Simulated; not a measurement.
```xyz
6
Lattice="3.5102 0.0000 0.0000 -1.7551 3.0399 0.0000 0.0000 0.0000 28.0800" Properties=species:S:1:pos:R:3 pbc="T T T"
Te     1.7551     1.0133     9.0152
W      0.0000     2.0266    10.8414
Te     1.7551     1.0133    12.6612
Se     0.0000     0.0000    15.7192
Ta     0.0000     2.0266    17.3639
Se     0.0000     0.0000    19.0292
```

These are PBE+D3(BJ) (plane waves to 420 eV, PAW) values and carry that method's errors. Scalar-relativistic, without spin–orbit coupling; the runs are not spin-polarised; with elements this heavy it can move edges by tenths of an eV. Its k-point mesh 15×15×1, Fermi–Dirac width 0.05 eV. A dipole correction is on.

Question: Name the layers and their stacking, and give its binding and band alignment.

Answer: TaSe2 (1×1) on WTe2 (1×1), started at antiparallel, shifted by (2/3,1/3) (WTe2 trigonal-prismatic (1H), a metastable form; TaSe2 trigonal-prismatic (1H); facing atoms over hollows or bridges; layers strained to one cell).
| Quantity | Result |
|---|---|
| step of the vacuum level across the stack (top less bottom) | +0.84 eV |
| in-plane strain of TaSe2 against the same sheet relaxed alone | +2.1 % |
| interaction energy of the frozen layers | -35.6 meV/Å² |
| interaction energy without the D3 term at this geometry | +4.4 meV/Å² |
| work functions of the lower and upper faces | 4.66 and 5.50 eV |
| electron and hole barriers of WTe2, by shifting the isolated sheet's edges rigidly with the potential inside it | 1.19 and 0.01 eV |
| work function of the isolated TaSe2 layer, frozen as in the stack, on the side that faces WTe2 | 5.41 eV |
| electron barrier by the Schottky–Mott rule, from the layers frozen as in the stack | 1.95 eV |
